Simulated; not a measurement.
The reference is BP in the zinc blende structure (space group F-43m, No. 216; a = 4.548 Å). Axes: x, y, z lie along the cube axes.

Calculations: DFT with PBE, PAW potentials and a 420 eV plane-wave cutoff, no spin-orbit coupling.

Now apply this change: uniaxial strain ε_zz = −1.00 %, all other strain components held at zero; the atoms relax in the strained cell.

Question: Predict the stress tensor and what it implies for the stiffness.

Answer: Stress of the strained cell less that of the base (GPa, compression positive):
```
   0.77    0.00    0.00
   0.00    0.77    0.00
   0.00    0.00    3.43
```

Then −Δσ_ii/ε with ε = -0.0100 gives relaxed-ion elastic constants: C33 ≈ 343 GPa, C13 ≈ 77 GPa and C23 ≈ 77 GPa.

Whether these cells are dynamically stable was not tested.
